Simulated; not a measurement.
Worked example: self-consistent single point of Cu3Pd (P4mm, 4 atoms in the cell) in the unnamed code.

Computed with LDA (PW92), default PAW files made with PBE (plane waves; the unnamed code).

```
Cu3Pd
1.0
    3.68295     0.00000     0.00000
    0.00000     3.68295     0.00000
    0.00000     0.00000     3.68295
Cu Pd
3 1
Cartesian
  0.05000   1.84147   1.84147
  1.84147   0.00000   1.84147
  1.84147   1.84147   0.00000
  0.00000   0.00000   0.00000
```

Reference input (self-consistent single point, DFT, LDA (PW92), plane waves, default PAW files made with PBE): basis.ecutwfc = 420 eV; kpoints.mp_grid.grid = 9 9 9; hamiltonian.xc = lda; hamiltonian.pseudopotentials = {kind: paw} (the program's default PAW files); scf.occupations.method = fermi_dirac; scf.occupations.width = 0.1 eV. This run's input differs from it in these lines:

Unnamed-code input:
```diff
@@ -12,2 +12,3 @@
   ecutwfc: 420.0
+  ecutrho_ratio: 2
 kpoints:
```

Output (repeated stretches shortened):

```
SCF iter   1: F=—  HF=-26512.112540 eV  |F-HF|=—  |Δ(HF+E_count)|=         —  Δρ=2.00e-2  dr2=9.94e-2  ethr=1.77e-3  ⟨swp⟩=5.7  Hψ=12683  notcnv=0  defer=33
all-band conjugate gradients solve this SCF's bands
preconditioner: auto → Kerker (q_TF=auto, 2.919 Å⁻¹)
SCF iter   2: F=—  HF=-26512.087821 eV  |F-HF|=—  |Δ(HF+E_count)|=   2.47e-2  Δρ=3.86e-3  dr2=7.69e-3  ethr=1.33e-4  ⟨swp⟩=2.1  Hψ=5924  notcnv=0  defer=107
   [... lines left out ...]
SCF iter   5: F=—  HF=-26512.085851 eV  |F-HF|=—  |Δ(HF+E_count)|=   1.84e-6  Δρ=1.41e-4  dr2=1.69e-5  ethr=6.27e-8  ⟨swp⟩=2.0  Hψ=4718  notcnv=0  defer=107
SCF iter   6: F=—  HF=-26512.085847 eV  |F-HF|=—  |Δ(HF+E_count)|=   4.11e-6  Δρ=5.29e-5  dr2=2.30e-6  ethr=2.26e-8  ⟨swp⟩=2.7  Hψ=5715  notcnv=0  defer=107
SCF iter   7: F=—  HF=-26512.085847 eV  |F-HF|=—  |Δ(HF+E_count)|=   2.75e-7  Δρ=1.51e-5  dr2=1.48e-7  ethr=3.06e-9  ⟨swp⟩=2.1  Hψ=4634  notcnv=0  defer=107
SCF iter   8: F=-26512.085847 eV  HF=-26512.085847 eV  |F-HF|=1.38e-8  |Δ(HF+E_count)|=   4.60e-8  Δρ=4.91e-6  dr2=1.59e-8  ethr=1.33e-10  ⟨swp⟩=8.0  Hψ=12487  notcnv=0
SCF 1 converged in 8 iterations: F = -26512.085847 eV  dr2 = 1.59e-8
Free energy (F): -26512.085847 eV
Internal energy: -26512.036506 eV  (E = F + TS)
E sigma→0 (E₀):  -26512.061177 eV
Entropy (-TS):   -0.049340 eV (-12.335 meV/atom)
Fermi energy:    17.207449 eV
--- Forces (eV/Å), atoms counted from 1 ---
  atom   1  Cu    -0.20597481     0.00000000     0.00000000
  atom   2  Cu     0.10635696    -0.00000000     0.00000000
  atom   3  Cu     0.10635696     0.00000000     0.00000000
  atom   4  Pd    -0.00673682    -0.00000000     0.00000000
--- Stress (GPa, compression-positive) ---
       -8.821414      -0.000000       0.000000
       -0.000000      -8.834610       0.000000
        0.000000       0.000000      -8.834610
  P = ⅓ Tr σ = -8.8302 GPa (-88.302 kbar)
  The stress holds the Pulay correction, which leaves out the density cutoff's part. Without it, at fixed plane waves, as pw.x and ABINIT print it …
settings of this run that can trade accuracy for cost: basis.ecutrho_ratio < 4. Do not mix this run's numbers with those of runs without the same settings …
```

The run converged in 8 iterations. Against the reference run the free energy falls by 11.0 meV/atom, the pressure goes from -9.75 to -8.83 GPa and the largest force hardly changes (0.201 to 0.206 eV/Å). The full log also holds: “WARN basis.ecutrho_ratio = 2 (ecutrho = 840 eV) is below the records' recommended cutoff”.

The starting cell comes from a database of computed structures (which also holds hypothetical and non-ambient phases and stackings), without a prior relaxation at this level. Its lattice was rescaled by up to half a per cent. One atom was moved a little off its site on purpose. Spin polarisation is off. The unnamed code's pressure includes its estimate of the finite-basis (Pulay) stress. The density cutoff, not the plane-wave cutoff, lies below the one recommended for these files.
